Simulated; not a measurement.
Given:

```xyz
2
Lattice="0.0000 2.7555 2.7555 2.8608 0.0000 2.7555 2.8608 2.7555 0.0000" Properties=species:S:1:pos:R:3 pbc="T T T"
Br     0.0000     0.0000     0.0000
Li     2.8608     2.7555     2.7555
```

No spin polarisation.

All numbers come from PBE (plane waves to 420 eV, PAW, no SOC). k-mesh 10×10×10 (Γ-centred); smearing 0.05 eV (Fermi–Dirac).

Task: What is the computed stress (xx, yy, zz, yz, xz, xy; compression positive)?

Result: (-1.26, -0.61, -0.61, 0.00, 0.00, 0.00) GPa.

Task: What is the computed electron mass?

Result: 0.34 mₑ along x, 0.36 mₑ across (at Γ).

The levels and masses belong to the bands next to the band gap. The cells carry an imposed strain or load. Effective masses come from finite differences of ±0.01 Å⁻¹. Whether these cells are dynamically stable was not tested. The cell was made from LiBr in the rock salt structure (space group Fm-3m, No. 225) by this change: uniaxial strain ε_xx = +3.82 %.

The program is a quantum-chemistry and plane-wave code.
